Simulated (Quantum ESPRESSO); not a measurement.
A working Quantum ESPRESSO input for the (100) slab of AuZn (cut from a parent of space group no. 221; 8 atoms in the cell) (DFT, revPBE, plane waves, PseudoDojo standard norm-conserving (PBE) pseudopotentials):

```fortran
&CONTROL
 calculation = 'scf'
 prefix = 'auzn'
 outdir = './tmp'
 pseudo_dir = './'
 tprnfor = .true.
 tstress = .true.
/
&SYSTEM
 ibrav = 6
 celldm(1) = 5.85620457
 celldm(3) = 8.7206394383
 nat = 8
 ntyp = 2
 ecutwfc = 85
 occupations = 'smearing'
 smearing = 'gaussian'
 degauss = 0.0073499
 input_dft = 'revpbe'
/
&ELECTRONS
 conv_thr = 1e-10
 mixing_beta = 0.2
/
ATOMIC_SPECIES
Zn    65.3800  Zn.upf
Au   196.9666  Au.upf
ATOMIC_POSITIONS {crystal}
Zn    0.50000000    0.50000000    0.29602200
Zn    0.50000000    0.50000000    0.41258100
Zn    0.50000000    0.50000000    0.52914000
Zn    0.50000000    0.50000000    0.64569800
Au    0.00000000    0.00000000    0.35430200
Au    0.00000000    0.00000000    0.47086000
Au    0.00000000    0.00000000    0.58741900
Au    0.00000000    0.00000000    0.70397800
K_POINTS {automatic}
5 5 1  0 0 0
```

The run converged in 20 iterations: free energy E − TS -38891.6052 eV; Fermi level (on the code's own zero) 6.97 eV; pressure averaged over the cell with its vacuum 3.78 GPa; largest force (vector length) 0.604 eV/Å. Each of these slips is then made, one at a time:

(1)
```diff
- ecutwfc = 85
+ ecutwfc = 85.0
-Au    0.00000000    0.00000000    0.70397800
+Au    0,00000000    0,00000000    0,70397800
```

(2) The line is moved from `&ELECTRONS` into `&SYSTEM`:
```diff
+ conv_thr = 1e-10
- conv_thr = 1e-10
```

(3)
```diff
- degauss = 0.0073499
+ degauss = 0.2
```

### Question
How does each altered input end?

### Answer

(1) Decimal commas. The program stopped before any SCF iteration.
```
Error in routine card_atomic_positions (1):
Error while parsing atomic position card.
```

(2) A keyword in the wrong namelist. The program stopped before any SCF iteration.
```
Error in routine  read_namelists (1):
bad line in namelist &system: " conv_thr = 1e-10" (error could be in the previous line)
```

(3) A smearing width that is far too large. The run converged in 20 iterations without an error; against the sound input the free energy goes down by 586 meV/atom and the largest force goes from 0.604 to 0.673 eV/Å.

The starting cell has typed, rounded lattice constants, without a prior relaxation at this level. The slab is cut from that crystal, and its faces are unrelaxed. Its lattice was rescaled in the plane by a random factor within 2.5 % of one. The two faces of this cut differ, and no dipole correction was used. Without a gap this mesh is coarse (it stands for a supercell whose shortest in-plane vector is 15 Å).

Left out of this page: 4 runs of the series outside the window shown, repeating another row's setting, or not comparable.
